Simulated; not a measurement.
Given:

```xyz
2
Lattice="-0.0956 2.9798 2.9798 2.9798 -0.0956 2.9798 2.9798 2.9798 -0.0956" Properties=species:S:1:pos:R:3 pbc="T T T"
Cd     0.0214     0.0214     0.0214
Se     4.3766     4.3766     4.3766
```

Method: PBEsol with spin-orbit coupling, rigid bands (plane waves, PAW). Condition of this run: uniaxial stress along [111] of 2 GPa (compression positive) (the target of the relaxation). How the cell was made: cell and atoms relaxed with PBEsol, then loaded as said.

Problem. Predict the hole conductivity mass (n e² τ/σ_xx) at 300 K for the x direction, a cubic axis.

Solution. 0.40 mₑ. This is for x only: under this stress the holes are lighter along [111] and heavier across it.

Problem. And the band gap?

Solution. 0.30 eV at this level; semilocal functionals usually fall short of the measured gap.

Rigid bands, one relaxation time for all states, no polarons.
